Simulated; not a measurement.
**Cs2AgBiBr6 under a change: biaxial strain −1.50 %, plane normal [001], relaxed out of plane**

Take Cs2AgBiBr6 (space group Fm-3m, No. 225; a = 11.479 Å) as the base. Axes: x, y, z lie along the cube axes.

Perturbation: biaxial strain −1.50 %, plane normal [001], relaxed out of plane (Cartesian); in-plane vectors clamped, the third vector and the atoms free.

All numbers come from PBE, no spin-orbit coupling. Settings: 5×5×5 k-points, 0.05 eV Fermi–Dirac smearing.

```json
[
 {"quantity": "volume per atom", "base": "37.81 Å³", "changed": "37.23 Å³", "shift": "-0.58 Å³"},
 {"quantity": "space group", "base": "Fm-3m (No. 225)", "changed": "I4/mmm (No. 139)", "shift": "–"},
 {"quantity": "energy relative to the base (free energy F)", "base": "0 meV/atom", "changed": "+1.9 meV/atom", "shift": "+1.9 meV/atom"},
 {"quantity": "pressure (mean of the normal stresses, compression positive)", "base": "-0.1 kbar", "changed": "3.8 kbar", "shift": "+3.9 kbar"},
 {"quantity": "band gap", "base": "1.33 eV", "changed": "1.23 eV", "shift": "-0.10 eV"},
 {"quantity": "gap character", "base": "–", "changed": "indirect, X → N", "shift": "–"},
 {"quantity": "smallest direct gap", "base": "2.30 eV", "changed": "2.27 eV", "shift": "-0.036 eV"},
 {"quantity": "out-of-plane strain", "base": "–", "changed": "+1.48 %", "shift": "–"},
 {"quantity": "ratio −ε⊥/ε∥", "base": "–", "changed": "0.99", "shift": "–"},
 {"quantity": "mean in-plane stress (compression positive)", "base": "–", "changed": "+0.6 GPa", "shift": "–"}
]
```

Cost of the whole job for the changed cell (relaxation, final SCF and bands): roughly 4 core-minutes.

With Bi present, leaving out spin-orbit coupling can change the band edges. No phonon test of stability was made. k-point labels follow each cell's own Brillouin zone.
